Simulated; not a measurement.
Input of the mobility step, the program with PBE, finite-displacement electron-phonon coupling, linearised Boltzmann equation, C (Fd-3m). Condition of this run: hydrostatic pressure 50 GPa (the target of the relaxation).

Input:
```
crystal:
  lattice:
    - [0.0, 1.7291414638, 1.7291414638]
    - [1.7291414638, 0.0, 1.7291414638]
    - [1.7291414638, 1.7291414638, 0.0]
  atoms:
    - { symbol: C, position: [0.0, 0.0, 0.0] }
    - { symbol: C, position: [0.25, 0.25, 0.25] }
kpoints:
  mp_grid: { grid: [8, 8, 8] }
hamiltonian:
  xc: pbe
  pseudopotentials: { kind: paw }
scf:
  occupations: { method: fixed }
phonons:
  supercell: [4, 4, 4]
  carrier_mobility: { temperatures: [150, 200, 250, 300, 350, 400, 500, 600] }
```

An excerpt of its output:

```
--- Carrier mobility (electrons): potentials and phonons of a 4×4×4 supercell ---
  scattering by the run's harmonic phonons alone; scattering by impurities, by other carriers and their screening is left out, and so is spin–orbit coupling
  band edge at 19.3974 eV
  valley at (0.0000 0.3689 0.3689), 6 points alike, 0.00 meV above the edge
  a displaced site's charge and quadrupole, each over the dielectric constant: up to 0.000 e and 0.201 e·Å; the charges' sum missed by 0.137 e
  the run chose the mesh 122×122×122 (1.4 steps from a valley's bottom to the thermal energy of 150 K, as the couplings on a denser one leave too little of the memory); type phonons.carrier_mobility.mesh for another
  mobility, cm²/(V·s), of a tensor a third of its trace; what the velocities' spread within the cells of the mesh adds; mean energy transported, in kT; Lorenz number, in (k/e)²:
           mesh  steps/k_T     T (K)         cm⁻³     solution         MRTA        SERTA  in cells    energy    Lorenz
    122×122×122       1.43    150.00          few     5.3904e3     5.3671e3     5.2692e3    8.33 %     1.961     1.919
    122×122×122       1.65    200.00          few     3.3882e3     3.3760e3     3.3133e3    6.29 %     1.962     1.883
    122×122×122       1.84    250.00          few     2.3378e3     2.3298e3     2.2876e3    5.04 %     1.951     1.796
    122×122×122       2.02    300.00          few     1.6893e3     1.6835e3     1.6547e3    4.19 %     1.931     1.669
    122×122×122       2.18    350.00          few     1.2515e3     1.2471e3     1.2275e3    3.58 %     1.903     1.528
    122×122×122       2.33    400.00          few     9.4375e2     9.4031e2     9.2704e2    3.12 %     1.869     1.397
    122×122×122       2.60    500.00          few     5.6369e2     5.6156e2     5.5541e2    2.51 %     1.797     1.208
    122×122×122       2.85    600.00          few     3.5952e2     3.5820e2     3.5522e2    2.13 %     1.732     1.120
       61×61×61       0.71    150.00          few     5.8739e3     5.8431e3     5.8459e3   32.48 %     1.858     1.893
       61×61×61       0.82    200.00          few     3.5788e3     3.5633e3     3.5602e3   25.21 %     1.890     1.884
       61×61×61       0.92    250.00          few     2.4251e3     2.4154e3     2.4110e3   20.44 %     1.901     1.806
       61×61×61       1.01    300.00          few     1.7315e3     1.7249e3     1.7207e3   17.04 %     1.897     1.680
       61×61×61       1.09    350.00          few     1.2725e3     1.2676e3     1.2642e3   14.53 %     1.880     1.537
       61×61×61       1.16    400.00          few     9.5442e2     9.5069e2     9.4807e2   12.65 %     1.854     1.404
       61×61×61       1.30    500.00          few     5.6656e2     5.6433e2     5.6306e2   10.12 %     1.790     1.210
       61×61×61       1.43    600.00          few     3.6035e2     3.5899e2     3.5846e2    8.54 %     1.728     1.120
  SERTA leaves out what is scattered into a state
  not converged in the mesh: from the mesh of half the divisions the mobility moves by up to 8.97 %; 8.3 % of it stand in the velocities' spread within the cells; MRTA moves by up to 8.87 %; SERTA moves by up to 10.95 % and is not to be used
  the changes of the potential over all sites missed a rigid shift's by 0.01 % (the site terms' by 0.47 %)
  the long waves of the potentials, up to 0.787 1/Å, are read off 3 elongated supercells
  the phonons are corrected at the wavevectors of the elongated supercells: the repeat alone misses a frequency there by up to 2.73 %, and what leaves one of them out by up to 1.72 %
```

Scattering by harmonic phonons alone: no impurities, screening or carrier-carrier scattering, bands fixed at 0 K. From a coarser fine mesh the mobilities move by up to 9 %, most at 150 K. The mesh was bound by memory.
